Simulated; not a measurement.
Consider YN in the rock salt structure (space group Fm-3m, No. 225; a = 4.9060 Å). Axes: x, y, z lie along the cube axes.

Calculations: PBE (PAW, scalar-relativistic without spin-orbit coupling), earlier PAW set.

A first run, uniaxial strain ε_xx = +1.57 %, gives secant values C11 ≈ 280 GPa and C12 ≈ 80 GPa from its stress. A second run applies biaxial strain +2.24 %, plane normal [001], relaxed out of plane.

Task: What does linear elasticity predict for −ε⊥/ε∥ in the second run, and what does the run give?

Result: Linear elasticity: 2 C12/C11 = 0.57. The run gives 0.50; any difference comes from nonlinear terms at these strains and numerical noise.

Stability against distortions was not tested.
